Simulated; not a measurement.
# Mg2Sn under a change: uniaxial strain ε_zz = +1.00 %

Take Mg₂Sn (space group Fm-3m, No. 225; a = 6.818 Å; relaxed with 0.1 eV smearing) as the base. Axes: x, y, z lie along the cube axes.

Modification: uniaxial strain ε_zz = +1.00 %, all other strain components held at zero, atoms relaxed at fixed cell.

All numbers come from PBE (plane waves to 420 eV, PAW, no SOC). Γ-centred 15×15×15 mesh, Fermi–Dirac width 0.1 eV.

The space group changes from Fm-3m (No. 225) to I4/mmm (No. 139) and the energy grows by 0.6 meV/atom. The pressure (mean of the normal stresses, compression positive) goes from zero to -0.4 GPa and the band gap is still zero. The stress (xx, yy, zz, yz, xz, xy; compression positive) is (-0.2, -0.2, -0.7, 0.0, 0.0, 0.0) GPa.

Final structure:

```yaml
crystal:
  lattice:
    - [0.00000, 3.40879, 3.44288]
    - [3.40879, 0.00000, 3.44288]
    - [3.40879, 3.40879, 0.00000]
  atoms:
    - { symbol: Mg, position: [0.25000, 0.25000, 0.25000] }
    - { symbol: Mg, position: [0.75000, 0.75000, 0.75000] }
    - { symbol: Sn, position: [0.00000, 0.00000, 0.00000] }
```

Cost of the whole job for the changed cell (relaxation, final SCF and bands): around 60 core-seconds (rough).

No phonon test of stability was made.

The program is a code for electronic structure.
